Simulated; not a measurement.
**What uniaxial strain ε_zz = +1.80 % does to ZnF2**

Base system: ZnF$_{2}$ in the rutile structure (space group P4_2/mnm, No. 136; a = 4.7173 Å, c = 3.1285 Å). Axes: x, y, z lie along a, b, c of the conventional cell.

Perturbation: the cell is stretched by 1.80 % along z with no lateral relaxation, atoms relaxed at fixed cell.

The values are results of PBEsol, no spin-orbit coupling, not measurements. Γ-centred 7×7×11 mesh, Fermi–Dirac width 0.05 eV.

The volume per atom increases by 0.21 Å³ (11.60 Å³ → 11.81 Å³) and the space group stays P4_2/mnm (No. 136). The shortest interatomic distance increases by 0.005 Å to 2.032 Å and the energy rises by 2.2 meV/atom. The pressure (mean of the normal stresses, compression positive) goes from zero to -2.21 GPa and the band gap drops by 0.05 eV, from 3.45 eV to 3.40 eV. The gap character remains direct at Γ and the width of the top valence band goes up by 0.02 eV to 1.23 eV. The electron mass goes from 0.40 mₑ along c, 0.44 mₑ across (at Γ) to 0.40 mₑ along z, 0.44 mₑ across (at Γ) and the valence-band top at Γ (three highest levels, from the VBM) changes from 0.00, -0.30, -0.30 eV to 0.00, -0.31, -0.31 eV. The stress (xx, yy, zz, yz, xz, xy; compression positive) is (-1.61, -1.61, -3.40, 0.00, 0.00, 0.00) GPa.

Cost of the whole job for the changed cell (relaxation, final SCF and bands): roughly 16 core-seconds.

Effective masses come from finite differences of ±0.01 Å⁻¹. Whether these cells are dynamically stable was not tested.
